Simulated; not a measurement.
Starting geometry of a relaxation of a model of amorphous Sb24O36, as a machine-learned potential (CHGNet) left it. It is a model cell: composition and starting density were chosen by hand, and all elements were melted together.

```yaml
crystal:
  lattice:
    - [10.33303, 0.00000, 0.00000]
    - [0.00000, 10.33303, 0.00000]
    - [0.00000, 0.00000, 10.33303]
  atoms:
    - { symbol: Sb, position: [0.37178, 0.38531, 0.94275] }
    - { symbol: Sb, position: [0.71679, 0.80524, 0.66373] }
    - { symbol: Sb, position: [0.26869, 0.73975, 0.50859] }
    - { symbol: Sb, position: [0.10762, 0.49477, 0.22141] }
    - { symbol: Sb, position: [0.79363, 0.82237, 0.98902] }
    - { symbol: Sb, position: [0.37870, 0.06734, 0.10745] }
    - { symbol: Sb, position: [0.59084, 0.11811, 0.85190] }
    - { symbol: Sb, position: [0.13554, 0.59440, 0.77119] }
    - { symbol: Sb, position: [0.20551, 0.78215, 0.11683] }
    - { symbol: Sb, position: [0.82410, 0.49336, 0.44392] }
    - { symbol: Sb, position: [0.94962, 0.79410, 0.40299] }
    - { symbol: Sb, position: [0.20393, 0.36240, 0.54991] }
    - { symbol: Sb, position: [0.07733, 0.24508, 0.91364] }
    - { symbol: Sb, position: [0.80264, 0.49291, 0.81359] }
    - { symbol: Sb, position: [0.52877, 0.57351, 0.24022] }
    - { symbol: Sb, position: [0.99718, 0.16618, 0.30779] }
    - { symbol: Sb, position: [0.50332, 0.56953, 0.59288] }
    - { symbol: Sb, position: [0.51367, 0.27800, 0.40183] }
    - { symbol: Sb, position: [0.06594, 0.94377, 0.80501] }
    - { symbol: Sb, position: [0.84363, 0.11894, 0.60265] }
    - { symbol: Sb, position: [0.36265, 0.05699, 0.61683] }
    - { symbol: Sb, position: [0.79681, 0.33374, 0.10903] }
    - { symbol: Sb, position: [0.46557, 0.71399, 0.90506] }
    - { symbol: Sb, position: [0.67276, 0.98034, 0.26719] }
    - { symbol: O, position: [0.81818, 0.68638, 0.50101] }
    - { symbol: O, position: [0.82344, 0.68867, 0.78364] }
    - { symbol: O, position: [0.28488, 0.67936, 0.96964] }
    - { symbol: O, position: [0.22253, 0.29977, 0.03960] }
    - { symbol: O, position: [0.40286, 0.40945, 0.53239] }
    - { symbol: O, position: [0.28964, 0.72586, 0.70286] }
    - { symbol: O, position: [0.53936, 0.59642, 0.04848] }
    - { symbol: O, position: [0.74870, 0.98204, 0.09364] }
    - { symbol: O, position: [0.55090, 0.06367, 0.66814] }
    - { symbol: O, position: [0.15448, 0.54870, 0.57758] }
    - { symbol: O, position: [0.66024, 0.46726, 0.56520] }
    - { symbol: O, position: [0.72090, 0.91716, 0.83269] }
    - { symbol: O, position: [0.93998, 0.21344, 0.04818] }
    - { symbol: O, position: [0.85678, 0.48486, 0.00368] }
    - { symbol: O, position: [0.24607, 0.63849, 0.24054] }
    - { symbol: O, position: [0.38431, 0.90050, 0.51450] }
    - { symbol: O, position: [0.71339, 0.51435, 0.27952] }
    - { symbol: O, position: [0.00207, 0.16873, 0.50331] }
    - { symbol: O, position: [0.51073, 0.55967, 0.78729] }
    - { symbol: O, position: [0.81200, 0.09549, 0.33906] }
    - { symbol: O, position: [0.16420, 0.37037, 0.35834] }
    - { symbol: O, position: [0.98999, 0.60565, 0.33741] }
    - { symbol: O, position: [0.16051, 0.06586, 0.91971] }
    - { symbol: O, position: [0.91409, 0.34146, 0.26944] }
    - { symbol: O, position: [0.84935, 0.92353, 0.57715] }
    - { symbol: O, position: [0.09144, 0.81839, 0.53052] }
    - { symbol: O, position: [0.42627, 0.23212, 0.83872] }
    - { symbol: O, position: [0.25116, 0.43871, 0.79651] }
    - { symbol: O, position: [0.36166, 0.88283, 0.16715] }
    - { symbol: O, position: [0.97475, 0.45409, 0.74596] }
    - { symbol: O, position: [0.94392, 0.09205, 0.76844] }
    - { symbol: O, position: [0.53420, 0.11222, 0.22791] }
    - { symbol: O, position: [0.48437, 0.99699, 0.96000] }
    - { symbol: O, position: [0.36365, 0.16818, 0.45304] }
    - { symbol: O, position: [0.97825, 0.87168, 0.96228] }
    - { symbol: O, position: [0.45922, 0.39078, 0.25184] }
```

All values below come from PBE, scalar-relativistic without spin-orbit coupling (plane waves to 420 eV, PAW). Sampling: the zone centre alone; Fermi-Dirac width 0.02 eV; no spin polarisation. The cell may change its volume and shape.

Bonds are counted up to Sb-Sb 3.25 Å, Sb-O 2.36 Å, O-O 1.58 Å. Two cations that share two anions don't count as bonded, nor two that share one unless they lie closer than Sb-Sb 2.97 Å.

### Question
What does the relaxation do?

### Answer
The energy falls by 37 meV/atom in 34 steps, and the largest force component goes from 0.54 to 0.029 eV/Å. The run converged. The volume changes by +17.5 %, to 1296.2 Å³ (a good part of the energy change comes from fresh plane-wave bases taken at the new cell, not from the atoms' movement). Stress components of up to 0.0 GPa stay. Mean coordination at one set of cut-offs (Sb counts bonded Sb as well as O): Sb 3.21 to 3.12, O 2.08 to 2.08.

### Question
How do the atoms move (Å, apart from the cell's own change and a common shift)?

### Answer

```
atom     dx     dy     dz
----  -----  -----  -----
O27    0.94  -0.38   0.50
O33   -1.05  -0.16   0.15
O40   -0.84   0.57  -0.32
Sb23   0.72  -0.70   0.25
O31    0.60  -0.72   0.12
O39   -0.72   0.52  -0.21
Sb7   -0.89   0.08  -0.11
O60    0.76  -0.20   0.41
O45    0.42   0.75   0.02
Sb9    0.66  -0.06  -0.46
Sb18   0.03   0.22   0.74
Sb21  -0.68   0.25  -0.16
Sb6    0.09  -0.36   0.64
O57   -0.62   0.27   0.20
O44   -0.29   0.27  -0.58
O54    0.40   0.54  -0.15
O47   -0.54   0.03   0.39
O35   -0.31   0.37  -0.43
O42   -0.54  -0.30  -0.18
Sb15   0.49  -0.35   0.17
Sb20  -0.05  -0.60   0.12
O56    0.12  -0.59   0.08
Sb14   0.56   0.06  -0.06
O34    0.49   0.28   0.01
O51   -0.48   0.16  -0.13
Sb12   0.16   0.47   0.03
O36    0.22  -0.24  -0.36
Sb16  -0.42  -0.05  -0.20
O38    0.45   0.03  -0.06
O32   -0.19  -0.03  -0.39
O28   -0.40  -0.04  -0.17
O58    0.02   0.42   0.11
Sb1   -0.39  -0.15   0.04
O49    0.04  -0.34  -0.24
O41    0.39   0.10  -0.09
O53    0.15  -0.31   0.20
Sb3    0.00   0.39  -0.08
Sb2    0.22  -0.31  -0.09
O55    0.12  -0.35  -0.13
O43    0.11  -0.35   0.08
Sb19   0.00   0.03   0.36
Sb24   0.27  -0.05  -0.20
Sb8    0.28   0.18  -0.02
Sb4   -0.03   0.32   0.04
O50   -0.04  -0.29  -0.13
O30   -0.10   0.29  -0.08
Sb22   0.20   0.23   0.02
O59   -0.25  -0.12   0.10
O52    0.12   0.27   0.03
O29    0.04   0.22   0.14
Sb11   0.13  -0.20  -0.06
O37   -0.10   0.20  -0.02
O46   -0.08  -0.15   0.11
Sb13  -0.15  -0.12  -0.05
Sb5   -0.11   0.08  -0.12
O25    0.14  -0.11  -0.02
Sb17  -0.08   0.09   0.12
O26    0.00  -0.14   0.07
Sb10   0.03   0.10   0.01
O48    0.01  -0.03   0.06
```
